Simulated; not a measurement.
Pair distribution function (F-Zn) of KZnF3 (cubic perovskite), cell K8Zn8F24, begun in the crystal structure [in the run: it stayed crystalline; mean temperature 570 K (target 570 K); density 3.65 g/cm³, volume +11 % from the start crystal's; Γ point only, which a denser mesh shifts by 0.0 GPa in pressure and 0.01 eV/Å in forces], from MD at 570 K. Method: PBE (plane waves, PAW). Volume per atom 14.69 Å³, mean pressure -0.2 GPa.

| r (Å) | g(r) |
|---|---|
| 1.26 | 0.00 |
| 1.30 | 0.00 |
| 1.34 | 0.00 |
| 1.38 | 0.00 |
| 1.42 | 0.00 |
| 1.46 | 0.00 |
| 1.50 | 0.00 |
| 1.54 | 0.00 |
| 1.58 | 0.00 |
| 1.62 | 0.00 |
| 1.66 | 0.00 |
| 1.70 | 0.00 |
| 1.74 | 0.03 |
| 1.78 | 0.03 |
| 1.82 | 0.29 |
| 1.86 | 1.15 |
| 1.90 | 2.56 |
| 1.94 | 4.74 |
| 1.98 | 6.69 |
| 2.02 | 7.94 |
| 2.06 | 8.31 |
| 2.10 | 8.13 |
| 2.14 | 7.20 |
| 2.18 | 5.55 |
| 2.22 | 4.30 |
| 2.26 | 3.18 |
| 2.30 | 2.01 |
| 2.34 | 1.51 |
| 2.38 | 0.96 |
| 2.42 | 0.62 |
| 2.46 | 0.39 |
| 2.50 | 0.20 |
| 2.54 | 0.14 |
| 2.58 | 0.06 |
| 2.62 | 0.06 |
| 2.66 | 0.00 |
| 2.70 | 0.01 |
| 2.74 | 0.01 |
| 2.78 | 0.00 |
| 2.82 | 0.00 |
| 2.86 | 0.00 |
| 2.90 | 0.00 |
| 2.94 | 0.00 |
| 2.98 | 0.00 |
| 3.02 | 0.00 |
| 3.06 | 0.00 |
| 3.10 | 0.00 |
| 3.14 | 0.00 |
| 3.18 | 0.00 |
| 3.22 | 0.00 |
| 3.26 | 0.00 |
| 3.30 | 0.00 |
| 3.34 | 0.00 |
| 3.38 | 0.00 |
| 3.42 | 0.00 |
| 3.46 | 0.00 |
| 3.50 | 0.00 |
| 3.54 | 0.00 |
| 3.58 | 0.00 |
| 3.62 | 0.00 |
| 3.66 | 0.00 |
| 3.70 | 0.00 |
| 3.74 | 0.00 |
| 3.78 | 0.00 |
| 3.82 | 0.00 |
| 3.86 | 0.01 |
| 3.90 | 0.00 |
| 3.94 | 0.01 |
| 3.98 | 0.03 |
| 4.02 | 0.03 |
| 4.06 | 0.06 |
| 4.10 | 0.10 |
| 4.14 | 0.18 |

Question: State where the first shell ends and the number of neighbours in it.

Answer: g is nil from 2.78 to 3.82 Å, so any cut there serves; 2.0 Zn round each F and 6.0 F round each Zn in the shell, from n = 4πρ∫r²g(r)dr.
